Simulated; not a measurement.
The parent structure is GaN in the zinc blende structure (space group F-43m, No. 216; a = 4.549 Å). Axes: x, y, z lie along the cube axes.

One thing is altered: the cell is stretched by 0.53 % along x with no lateral relaxation, atoms relaxed at fixed cell.

Levels (PAW): PBE (420 eV, without spin-orbit coupling); r2SCAN (500 eV, no spin-orbit coupling); HSE06 (420 eV, no SOC); PBE+SOC (420 eV, with spin-orbit coupling).

One geometry, relaxed with PBE, under each level:

The valence-band top lists the three highest levels at Γ (Kramers pairs under SOC), from the VBM.

```csv
level,band gap,lowest conduction level above the VBM at special points,valence-band top at Γ,electron mass,pressure
PBE,1.50 eV,Γ 1.50 eV; X 3.33 eV; M 3.36 eV; N 4.41 eV,"0.00, 0.00, -0.02 eV",0.14 mₑ (at Γ),-9.0 kbar
r2SCAN,1.90 eV,Γ 1.90 eV; X 3.74 eV; M 3.77 eV; N 4.94 eV,–,0.15 mₑ (at Γ),-70.2 kbar
HSE06,[?],[?],–,–,–
PBE+SOC,1.49 eV,Γ 1.49 eV; X 3.32 eV; M 3.35 eV; N 4.40 eV,"0.00, -0.01, -0.03 eV",0.14 mₑ (at Γ),-9.2 kbar
```

Question: Give the withheld HSE06 results.

Answer: 
- HSE06, band gap: 2.70 eV
- HSE06, lowest conduction level above the VBM at special points: Γ 2.70 eV; X 4.40 eV; M 4.44 eV

Single points use the geometry relaxed with PBE. Their cutoffs differ, which shifts pressures a little. Differences between runs with and without spin-orbit coupling are approximate. The cells carry an imposed strain or load. Effective masses come from finite differences of ±0.01 Å⁻¹. Stability against distortions was not tested. This is not the structure that GaN has at room temperature and ambient pressure. Labels are those of the standard path for the cell's own space group.
